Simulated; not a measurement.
## Rock-salt PrN

All values below come from PBE (plane waves, PAW).

Numerical settings: plane-wave cutoff 500 eV, spin-polarised with parallel moments, scalar-relativistic PAW data made under PBE.

Cell: relaxed at this level.

* **equilibrium volume per atom**: 16.18 Å³/atom
* **lattice parameter a**: 5.058 Å

Note: the magnetic order was assumed, not searched for or taken from measurement; the 4f shell is treated without U or exact exchange, so its levels and filling can be wrong; the volume lies 5 % below that of the published cell.

Spin–orbit coupling is not included.

The computed numbers hold no vibrational or temperature effects.

It cost about 70 core-seconds (a rough figure) of CPU time.

The program is a quantum-chemistry and plane-wave code.
